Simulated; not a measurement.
Take ZrO2 in the fluorite structure (space group Fm-3m, No. 225) as the base.

```
ZrO2
1.0
    0.00000     2.54466     2.54466
    2.54466     0.00000     2.54466
    2.54466     2.54466     0.00000
Zr O
1 2
Cartesian
  0.00000   0.00000   0.00000
  1.27233   1.27233   1.27233
  3.81699   3.81699   3.81699
```

Method: r2SCAN (PAW; 500 eV plane waves; spin-orbit coupling left out).

For the base:

| Quantity | Result |
|---|---|
| Valley order | Γ 3.89 eV; X along ⟨100⟩ 4.29 eV; a point along ⟨110⟩, about 0.8 Å⁻¹ from Γ 4.29 eV; L along ⟨111⟩ 4.50 eV |
| Lattice parameter a | 5.089 Å |

Modification: cell and atoms relaxed at a pressure of 2.1 GPa.

Question: Estimate the effect on the valley order and lattice parameter a, and the hole mass in the modified cell.

Answer: The valley order (the lowest conduction-band minima on the path, energy above the VBM, named in the base's zone) changes from Γ 3.89 eV; X along ⟨100⟩ 4.29 eV; a point along ⟨110⟩, about 0.8 Å⁻¹ from Γ 4.29 eV; L along ⟨111⟩ 4.50 eV to Γ 3.91 eV; a point along ⟨110⟩, about 0.8 Å⁻¹ from Γ 4.32 eV; X along ⟨100⟩ 4.32 eV; L along ⟨111⟩ 4.53 eV; the hole mass comes out as 0.28 mₑ along k, 3.0 mₑ across (at X); the lattice parameter a decreases by 0.0136 Å (5.089 Å → 5.076 Å).

The valleys at X and along ⟨110⟩ are level to within 0.01 eV in both cells, so their change of places means nothing. The levels and masses belong to the bands next to the band gap. Load acts through the strain it causes; cell and atoms are relaxed under it. Masses are band curvatures over ±0.01 Å⁻¹ around the edge. Along k means along the line from Γ to the band edge. Whether these cells are dynamically stable was not tested. This is not the structure that ZrO2 has at room temperature and ambient pressure.
